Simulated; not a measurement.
Base system: In3Co (space group P4_2/mnm, No. 136; a = 6.766 Å, c = 7.010 Å; non-magnetic). Axes: x, y, z lie along a, b, c of the conventional cell.

The values are results of PBEsol, PAW, 420 eV (scalar-relativistic without spin-orbit coupling), not measurements.

It is then changed as follows: the cell is scaled by 0.9782 in all directions; the atoms relax in the strained cell.

Task: Predict the stress tensor and what it implies for the stiffness.

Result: Stress of the strained cell less that of the base (GPa, compression positive):
```
    7.0     0.0     0.0
    0.0     7.0     0.0
    0.0     0.0     6.2
```

Then B = −ΔP/(ΔV/V₀) with ΔV/V₀ = -0.0640 gives secant stiffness values (nonlinear terms included at this strain): B (at held cell shape, above the free-shape value) ≈ 106 GPa.

As a check, the harmonic strain energy −½ V₀ Δσ:ε is 28 meV/atom; the computed energy rise is 25 meV/atom.

Stability against distortions was not tested. Seeded moments were not kept for the base. All final runs are without spin polarisation.
